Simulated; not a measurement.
**ZrOs, response to strain**

Start from ZrOs in the CsCl type structure (space group Pm-3m, No. 221; relaxed with 0.1 eV smearing).

```xyz
2
Lattice="3.2469 0.0000 0.0000 0.0000 3.2469 0.0000 0.0000 0.0000 3.2469" Properties=species:S:1:pos:R:3 pbc="T T T"
Zr     1.6234     1.6234     1.6234
Os     0.0000     0.0000     0.0000
```

Cartesian axes are those of the cell as printed.

Strains are applied to the cell and any free atomic positions relax; under biaxial strain the out-of-plane vector relaxes too.

All numbers come from an electronic-structure code, PBEsol, PAW, cutoff 420 eV, no spin-orbit coupling.

Notes on the quantities. energy relative to the base: free energy F; pressure: mean of the normal stresses, compression positive.

| case | energy relative to the base | space group | shortest interatomic distance | pressure |
|---|---|---|---|---|
| base | 0 meV/atom | Pm-3m (No. 221) | 2.812 Å | 0.0 GPa |
| biaxial strain −0.97 %, plane normal [111], relaxed out of plane | +3.7 meV/atom | R-3m (No. 166) | 2.791 Å | 2.4 GPa |
| biaxial strain +1.25 %, plane normal [111], relaxed out of plane | +6.0 meV/atom | R-3m (No. 166) | 2.782 Å | -3.0 GPa |
| isotropic strain +2.21 % | [?] | Pm-3m (No. 221) | 2.874 Å | [?] |
| tensor shear ε_yz = +0.44 % | +0.4 meV/atom | Cmmm (No. 65) | 2.804 Å | 0.0 GPa |
| tensor shear ε_yz = −2.69 % | +15 meV/atom | Cmmm (No. 65) | 2.762 Å | 0.5 GPa |

What belongs in the blanks?


- isotropic strain +2.21 %, energy relative to the base: +49 meV/atom
- isotropic strain +2.21 %, pressure: -12.8 GPa

Stability against distortions was not tested. All final runs are without spin polarisation.
